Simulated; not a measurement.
**Short convergence ladders for a (001) slab of SnS2 (cut from a parent of space group no. 164; 6 atoms in the cell)**

```xyz
6
Lattice="3.6317 0.0000 0.0000 -1.8159 3.1452 0.0000 0.0000 0.0000 22.8057" Properties=species:S:1:pos:R:3 pbc="T T T"
Sn     0.0000     0.0000     8.4676
S      0.0000     2.0968     9.9352
S      1.8159     1.0484     7.0000
Sn     0.0000     0.0000    14.3381
S      0.0000     2.0968    15.8057
S      1.8159     1.0484    12.8705
```

Base method: PBE (plane waves, PAW).

Base settings: basis.ecutwfc = 30.9 Ry; kpoints.mp_grid.grid = 7 7 1; hamiltonian.xc = pbe; hamiltonian.pseudopotentials = {kind: paw} (the program's default PAW files); scf.occupations.method = fermi_dirac; scf.occupations.width = 0.0037 Ry.

The count of work is k-points × plane waves × bands × iterations; it is no time. 

**The vacuum**

The mesh stays at the base's, so the ladder's end is converged at best in this setting alone.

Only quantities that move along the ladder and can be compared are tabulated.

| vacuum between outermost atoms (Å) | free energy less the last step's (meV/atom) | largest difference of a force vector from the last step's (eV/Å) | gap on the mesh (eV) | count of work / last |
|---|---|---|---|---|
| 3.0 | 4.96 | 0.100 | 1.627 | 0.31 |
| 4.0 | -1.38 | 0.003 | 1.680 | 0.38 |
| 5.0 | -0.61 | 0.004 | 1.669 | 0.40 |
| 6.0 | -0.14 | 0.001 | 1.667 | 0.38 |
| 7.0 | -0.01 | 0.000 | 1.666 | 0.40 |
| 8.0 | 0.01 | 0.000 | 1.666 | 0.49 |
| 10.0 | 0.01 | 0.000 | 1.666 | 0.48 |
| 12.0 | 0.00 | 0.000 | 1.666 | 0.62 |
| 14.0 | 0.00 | 0.000 | 1.666 | 0.67 |
| 17.0 | 0.00 | 0.000 | 1.666 | 0.67 |
| 20.0 | 0.00 | 0.000 | 1.666 | 0.74 |
| 25.0 | 0.00 | 0.000 | 1.666 | 0.87 |
| 30.0 | 0.00 | 0.000 | 1.666 | 1.0 |

Smallest vacuum between outermost atoms (Å) that holds the free energy within 0.5 meV/atom of the last step, with all finer ones: 6.0, at 0.38 of the last step's count of work; the step before is off by 0.61 meV/atom.

Smallest vacuum between outermost atoms (Å) that holds the forces within 0.02 eV/Å of the last step, with all finer ones: 4.0, at 0.38 of the last step's count of work; the step before is off by 0.100 eV/Å.

Smallest vacuum between outermost atoms (Å) that holds the gap on the mesh within 0.02 eV of the last step, with all finer ones: 4.0, at 0.38 of the last step's count of work; the step before is off by 0.039 eV.

**The plane-wave cutoff**

The mesh stays at the base's, so the ladder's end is converged at best in this setting alone.

Only quantities that move along the ladder and can be compared are tabulated.

```tsv
basis.ecutwfc	free energy less the last step's (meV/atom)	largest difference of a force vector from the last step's (eV/Å)	gap on the mesh (eV)	count of work / last
15.4 Ry	1303.90	0.015	1.616	0.14
18.4 Ry	234.84	0.057	1.655	0.19
21.7 Ry	32.48	0.028	1.664	0.24
26.1 Ry	4.11	0.009	1.666	0.28
30.9 Ry	1.16	0.002	1.666	0.40
37.1 Ry	0.20	0.000	1.667	0.47
46.3 Ry	0.04	0.000	1.667	0.65
61.7 Ry	0.00	0.000	1.667	1.0
```

Coarsest basis.ecutwfc that holds the free energy within 5 meV/atom of the last step, with all finer ones: 26.1 Ry, at 0.28 of the last step's count of work; the step before is off by 32 meV/atom.

Coarsest basis.ecutwfc that holds the gap on the mesh within 0.01 eV of the last step, with all finer ones: 21.7 Ry, at 0.24 of the last step's count of work; the step before is off by 0.012 eV.

Coarsest basis.ecutwfc that holds the forces within 0.005 eV/Å of the last step, with all finer ones: 30.9 Ry, at 0.40 of the last step's count of work; the step before is off by 0.009 eV/Å.

On the base run: the starting cell has typed, rounded lattice constants, without a prior relaxation at this level. The slab is cut from that crystal, and its faces are unrelaxed. Its lattice was rescaled by up to half a per cent. Spin polarisation is off, though cut faces can carry moments; a gap of a slab can lie between surface states. Another mesh or the band path of this cell gives a smaller gap, so this value is not converged in the mesh.

Left out of this page: 1 run of the series outside the window shown, repeating another row's setting, or not comparable.

Keys are those of the program.
